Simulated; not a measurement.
**Response to strain in Rh**

Consider Rh in the fcc (Cu type) structure (space group Fm-3m, No. 225; a = 3.8320 Å; relaxed with 0.1 eV smearing). Axes: x, y, z lie along the cube axes.

Strains are applied to the cell and any free atomic positions relax.

Computed with an electronic-structure code, PBE, PAW, cutoff 420 eV, scalar-relativistic without spin-orbit coupling.

Notes on the quantities. pressure: mean of the normal stresses, compression positive; energy relative to the base: free energy F.

```csv
variant,pressure,volume per atom,energy relative to the base
base,0.0 GPa,14.07 Å³,0 meV/atom
uniaxial strain ε_zz = −3.00 %,8.5 GPa,13.65 Å³,+17 meV/atom
uniaxial strain ε_zz = −2.50 %,7.0 GPa,13.72 Å³,+12 meV/atom
uniaxial strain ε_zz = −2.00 %,5.5 GPa,13.79 Å³,+7.4 meV/atom
uniaxial strain ε_zz = −1.00 %,2.6 GPa,13.93 Å³,+1.8 meV/atom
uniaxial strain ε_zz = −0.50 %,1.3 GPa,14.00 Å³,+0.5 meV/atom
uniaxial strain ε_zz = +0.50 %,-1.3 GPa,14.14 Å³,+0.4 meV/atom
uniaxial strain ε_zz = +1.00 %,-2.5 GPa,14.21 Å³,+1.7 meV/atom
uniaxial strain ε_zz = +2.00 %,-4.7 GPa,14.35 Å³,+6.8 meV/atom
uniaxial strain ε_zz = +3.00 %,-6.8 GPa,14.49 Å³,+15 meV/atom
```

Whether these cells are dynamically stable was not tested. The final runs are not spin-polarised. Rh lies near a magnetic instability that expansion can trigger; it was not tested.
